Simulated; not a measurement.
Take SrHfO3 in the cubic perovskite structure (space group Pm-3m, No. 221; a = 4.106 Å) as the base.

Perturbation: cell and atoms relaxed at a pressure of 0.3 GPa.

Levels (PAW, earlier PAW set): PBEsol (420 eV, no SOC); HSE06 (420 eV, no spin-orbit coupling); PBEsol+SOC (600 eV, with spin-orbit coupling).

One geometry, relaxed with PBEsol, under each level:

Notes on the quantities. electron mass: degenerate bands, along [100]; hole mass: degenerate bands, along [100].

| level | band gap | lowest conduction level above the VBM at special points | electron mass | hole mass |
|---|---|---|---|---|
| PBEsol | 3.73 eV | Γ 3.73 eV; X 4.30 eV; R 6.21 eV | – | – |
| HSE06 | ___ | ___ | – | – |
| PBEsol+SOC | 3.64 eV | Γ 3.64 eV; X 4.29 eV; R 6.16 eV; M 6.45 eV | 0.33, 0.75 mₑ (at Γ) | 0.88, 2.3 mₑ (at R) |

Q: Give the withheld HSE06 results.

A: 
- HSE06, band gap: 5.39 eV
- HSE06, lowest conduction level above the VBM at special points: Γ 5.39 eV; X 6.01 eV; R 7.93 eV

Single points use the geometry relaxed with PBEsol. Their cutoffs differ, which shifts pressures a little. HSE06 gaps are upper bounds (no full band path). Differences between runs with and without spin-orbit coupling are approximate. Spin-orbit coupling, missing from the scalar runs, can matter with Hf. Load acts through the strain it causes; cell and atoms are relaxed under it. Effective masses come from finite differences of ±0.01 Å⁻¹. No phonon test of stability was made. Many cubic perovskites are stable only at high temperature; tilts and polar distortions were not tested.
